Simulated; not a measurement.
wurtzite AlN, (0001) cell, strained to GaN -2.0% (held in plane at the lattice of GaN strained by -2 %): strain +0.75 and +0.75 % in plane, -0.43 % along the normal after relaxing.

```xyz
4
Lattice="3.1538 0.0000 0.0000 -1.5769 2.7313 0.0000 0.0000 0.0000 4.9968" Properties=species:S:1:pos:R:3 pbc="T T T"
Al     0.0000     1.8208    -0.0188
N      0.0000     1.8208     1.8976
Al     1.5769     0.9104     2.4796
N      1.5769     0.9104     4.3960
```

Levels used, each named beside its values: PBE (plane waves to 420 eV, PAW); r2SCAN (plane waves to 500 eV, PAW); PBE with spin-orbit coupling (plane waves to 420 eV, PAW); HSE06 (plane waves to 420 eV, PAW); HSE06 with spin-orbit coupling (plane waves to 420 eV, PAW). Geometries and values that name no level are of the first. Values not marked SOC have no spin–orbit coupling; PBE gaps are too small against experiment. Its k-point mesh 12×12×6, Fermi–Dirac width 0.01 eV. HSE06 ran on meshes of its own (9×9×4, 6×6×4); its edges and gaps are taken over the mesh and over extra points off it, mostly where PBE has its edges.

All levels ran on one geometry.

```json
[
 {"level": "PBE", "mesh": "12×12×6", "gap (eV)": "3.88", "valence edge over the mean potential (eV)": "3.64", "conduction edge (eV)": "7.52"},
 {"level": "r2SCAN", "mesh": "12×12×6", "gap (eV)": "4.51", "valence edge over the mean potential (eV)": "3.38", "conduction edge (eV)": "7.90"},
 {"level": "HSE06", "mesh": "9×9×4", "gap (eV)": "?", "valence edge over the mean potential (eV)": "?", "conduction edge (eV)": "?"},
 {"level": "PBE+SOC", "mesh": "12×12×6", "gap (eV)": "3.88", "valence edge over the mean potential (eV)": "3.64", "conduction edge (eV)": "7.52"},
 {"level": "HSE06+SOC", "mesh": "6×6×4", "gap (eV)": "?", "valence edge over the mean potential (eV)": "?", "conduction edge (eV)": "?"}
]
```

### Question
Some entries are withheld; supply them.

### Answer

- HSE06, gap (eV): 5.22
- HSE06, valence edge over the mean potential (eV): 2.72
- HSE06, conduction edge (eV): 7.95
- HSE06+SOC, gap (eV): 5.22
- HSE06+SOC, valence edge over the mean potential (eV): 2.73
- HSE06+SOC, conduction edge (eV): 7.95
